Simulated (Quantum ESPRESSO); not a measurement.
# A self-consistent single point of a (101) slab of Sn (cut from a parent of space group no. 141; 8 atoms in the cell) with Quantum ESPRESSO

Computed with LDA (PZ), GBRV 1.5 ultrasoft (LDA) pseudopotentials (plane waves; Quantum ESPRESSO).

Input as run:

```fortran
&CONTROL
    calculation = 'scf'
    prefix = 'pwscf'
    outdir = './work'
    pseudo_dir = './'
    tprnfor = .true.
    tefield = .true.
    dipfield = .true.
/
&SYSTEM
    ibrav = 0
    nat = 8
    ntyp = 1
    ecutwfc = 40
    ecutrho = 200
    occupations = 'smearing'
    smearing = 'marzari-vanderbilt'
    degauss = 0.019992
    edir = 3
    emaxpos = 0.970
    eopreg = 0.05
    eamp = 0.0
/
&ELECTRONS
    conv_thr = 1e-10
    mixing_beta = 0.3
    mixing_mode = 'local-TF'
/
ATOMIC_SPECIES
Sn   118.7100  sn_lda_v1.4.uspp.F.UPF
ATOMIC_POSITIONS {crystal}
Sn    0.500000000    0.077685000    0.439834000
Sn    0.000000000    0.020603000    0.399719000
Sn    0.000000000    0.577685000    0.439834000
Sn    0.500000000    0.520603000    0.399719000
Sn    0.500000000    0.306012000    0.600281000
Sn    0.000000000    0.248930000    0.560166000
Sn    0.000000000    0.806012000    0.600281000
Sn    0.500000000    0.748930000    0.560166000
K_POINTS {automatic}
4 4 1  0 0 0
CELL_PARAMETERS {angstrom}
   5.939083000     0.000000000     0.000000000
   0.000000000     6.760872000     0.000000000
   0.000000000     0.000000000    17.512300000
```

The program printed (abridged):

```
     Presently no symmetry can be used with electric field

     Found identity + (  0.5000 -0.5000  0.0000) symmetry
     This is a supercell, fractional translations are disabled
     G-vector sticks info
     --------------------
     sticks:   dense  smooth     PW     G-vecs:    dense   smooth      PW
     Sum        2279    1827    509               226687   162303   24055

     bravais-lattice index     =            0
     lattice parameter (alat)  =      11.2232  a.u.
     unit-cell volume          =    4745.2806 (a.u.)^3
     number of atoms/cell      =            8
     number of atomic types    =            1
     number of electrons       =       112.00
     number of Kohn-Sham states=           67
     kinetic-energy cutoff     =      40.0000  Ry
     charge density cutoff     =     200.0000  Ry
     scf convergence threshold =      1.0E-10
     mixing beta               =       0.3000
     number of iterations used =            8  local-TF  mixing
     Exchange-correlation=  SLA  PZ   NOGX NOGC
                           (   1   1   0   0   0   0   0)

     crystal axes: (cart. coord. in units of alat)
               a(1) = (   1.000000   0.000000   0.000000 )
               a(2) = (   0.000000   1.138370   0.000000 )
               a(3) = (   0.000000   0.000000   2.948654 )

     reciprocal axes: (cart. coord. in units 2 pi/alat)
               b(1) = (  1.000000  0.000000  0.000000 )
               b(2) = (  0.000000  0.878449  0.000000 )
               b(3) = (  0.000000  0.000000  0.339138 )

     ./sn_lda_v1.4.uspp.F.UPF
     Pseudo is Ultrasoft + core correction, Zval = 14.0
     Using radial grid of  891 points,  6 beta functions with:
     Q(r) pseudized with  8 coefficients,  rinner =    1.350   1.350   1.350
                                                       1.350   1.350

     atomic species   valence    mass     pseudopotential
     Sn               14.00   118.71000     Sn( 1.00)
   [... lines left out ...]
         6        Sn     tau(   6) = (   0.0000000   0.2833744   1.6517356  )
         7        Sn     tau(   7) = (   0.0000000   0.9175396   1.7700209  )
         8        Sn     tau(   8) = (   0.5000000   0.8525592   1.6517356  )

     number of k points=    10  Marzari-Vanderbilt smearing, width (Ry)=  0.0200
                       cart. coord. in units 2pi/alat
        k(    1) = (   0.0000000   0.0000000   0.0000000), wk =   0.1250000
        k(    2) = (   0.0000000   0.2196123   0.0000000), wk =   0.2500000
        k(    3) = (   0.0000000  -0.4392246   0.0000000), wk =   0.1250000
   [... 7 lines left out ...]

     Dense  grid:   226687 G-vectors     FFT dimensions: (  54,  60, 150)

     Smooth grid:   162303 G-vectors     FFT dimensions: (  45,  54, 135)

     Initial potential from superposition of free atoms

     starting charge     103.9997, renormalised to     112.0000

     negative rho (up, down):  9.175E-04 0.000E+00

     Adding external electric field

     Computed dipole along edir(3) :
        Dipole               -0.0000 Ry au,         -0.0000 Debye
        Dipole field         -0.0000 Ry au,

        Potential amp.        0.0000 Ry
        Total length         31.4388 bohr
     Self-consistent Calculation

     iteration #  1     ecut=    40.00 Ry     beta= 0.30
     Davidson diagonalization with overlap
     ethr =  1.00E-02,  avg # of iterations =  4.3

     negative rho (up, down):  5.124E-02 0.000E+00

     Adding external electric field

     Computed dipole along edir(3) :
        Dipole               -0.0104 Ry au,         -0.0266 Debye
        Dipole field         -0.0000 Ry au,

        Potential amp.        0.0017 Ry
        Total length         31.4388 bohr

     total energy              =   -1273.52079356 Ry
     estimated scf accuracy    <       8.46576422 Ry

     iteration #  2     ecut=    40.00 Ry     beta= 0.30
     Davidson diagonalization with overlap
     ethr =  7.56E-03,  avg # of iterations =  1.0

     negative rho (up, down):  4.132E-01 0.000E+00

     Adding external electric field

     Computed dipole along edir(3) :
        Dipole               -0.0835 Ry au,         -0.2122 Debye
        Dipole field         -0.0002 Ry au,

        Potential amp.        0.0139 Ry
   [... lines left out ...]

     iteration # 27     ecut=    40.00 Ry     beta= 0.30
     Davidson diagonalization with overlap
     ethr =  1.55E-12,  avg # of iterations =  2.3

     negative rho (up, down):  1.065E-04 0.000E+00

     Adding external electric field

     Computed dipole along edir(3) :
        Dipole                0.0000 Ry au,          0.0000 Debye
        Dipole field          0.0000 Ry au,

        Potential amp.       -0.0000 Ry
        Total length         31.4388 bohr

     total energy              =   -1270.90044804 Ry
     estimated scf accuracy    <          2.7E-10 Ry

     iteration # 28     ecut=    40.00 Ry     beta= 0.30
     Davidson diagonalization with overlap
     ethr =  2.40E-13,  avg # of iterations =  3.0

     negative rho (up, down):  1.055E-04 0.000E+00

     Adding external electric field

     Computed dipole along edir(3) :
        Dipole               -0.0000 Ry au,         -0.0000 Debye
        Dipole field         -0.0000 Ry au,

        Potential amp.        0.0000 Ry
        Total length         31.4388 bohr
     End of self-consistent calculation

          k = 0.0000 0.0000 0.0000 ( 20261 PWs)   bands (ev):

   -21.1181 -21.0815 -21.0592 -21.0471 -21.0286 -21.0244 -21.0138 -21.0005
   -20.9832 -20.9801 -20.9773 -20.9767 -20.9681 -20.9620 -20.9533 -20.9528
   -20.9485 -20.9334 -20.9211 -20.9183 -20.9081 -20.9070 -20.9040 -20.8968
   -20.8916 -20.8849 -20.8780 -20.8729 -20.8710 -20.8656 -20.8408 -20.8322
   -20.8308 -20.8246 -20.8138 -20.8132 -20.8024 -20.7876 -20.7507 -20.7126
    -9.7846  -7.7781  -7.0538  -6.7102  -6.5362  -5.0354  -4.1020  -3.6180
    -3.5080  -3.0187  -1.8700  -1.7542  -1.4700  -1.2772  -0.8389  -0.2281
     0.0894   0.1027   0.5699   1.1616   1.9854   3.3201   3.5048   3.5725
     3.6565   3.6607   3.8019

          k = 0.0000 0.2196 0.0000 ( 20298 PWs)   bands (ev):

   -21.1097 -21.0719 -21.0681 -21.0489 -21.0296 -21.0228 -21.0063 -20.9938
   -20.9880 -20.9817 -20.9773 -20.9765 -20.9707 -20.9596 -20.9586 -20.9530
   -20.9529 -20.9316 -20.9314 -20.9212 -20.9074 -20.9035 -20.8986 -20.8977
   -20.8936 -20.8837 -20.8823 -20.8812 -20.8613 -20.8489 -20.8465 -20.8366
   -20.8336 -20.8298 -20.8163 -20.8069 -20.8031 -20.7700 -20.7612 -20.7211
    -9.5811  -8.0174  -7.6102  -6.6288  -6.2673  -4.8516  -4.5458  -3.3869
    -3.3109  -2.6104  -1.9222  -1.5942  -1.5900  -1.2904  -0.7845  -0.2108
    -0.1205   0.6687   0.7578   1.4390   1.8574   2.3671   3.3343   3.5371
     3.7361   3.9519   4.3657

   [... 8 blocks of this kind left out ...]

     the Fermi energy is     0.3720 ev

!    total energy              =   -1270.90044804 Ry
     estimated scf accuracy    <          7.2E-11 Ry
     smearing contrib. (-TS)   =      -0.00717918 Ry
     internal energy E=F+TS    =   -1270.89326887 Ry

     The total energy is F=E-TS. E is the sum of the following terms:
     one-electron contribution =   -3464.46017159 Ry
     hartree contribution      =    1771.34325377 Ry
     xc contribution           =    -338.55020975 Ry
     ewald contribution        =     760.77385871 Ry
     electric field correction =       0.00000000 Ry

     convergence has been achieved in  28 iterations

     negative rho (up, down):  1.055E-04 0.000E+00

     Forces acting on atoms (cartesian axes, Ry/au):

     atom    1 type  1   force =    -0.00000012    0.01071482    0.01354185
     atom    2 type  1   force =    -0.00000002   -0.00542946    0.03223409
     atom    3 type  1   force =     0.00000001    0.01071567    0.01354162
     atom    4 type  1   force =    -0.00000009   -0.00542844    0.03223441
     atom    5 type  1   force =     0.00000019    0.00541616   -0.03223344
     atom    6 type  1   force =     0.00000009   -0.01070304   -0.01354173
     atom    7 type  1   force =    -0.00000024    0.00541653   -0.03223402
     atom    8 type  1   force =     0.00000017   -0.01070224   -0.01354278

     Total force =     0.073932     Total SCF correction =     0.000030

   JOB DONE.
```

The run converged in 28 iterations.

The starting cell comes from a database of computed structures (which also holds hypothetical and non-ambient phases and stackings), without a prior relaxation at this level. The slab is cut from that crystal, and its faces are unrelaxed. Its lattice was rescaled in the plane by a random factor within 2.5 % of one.

Cost on one core of a shared machine: roughly 8 min.
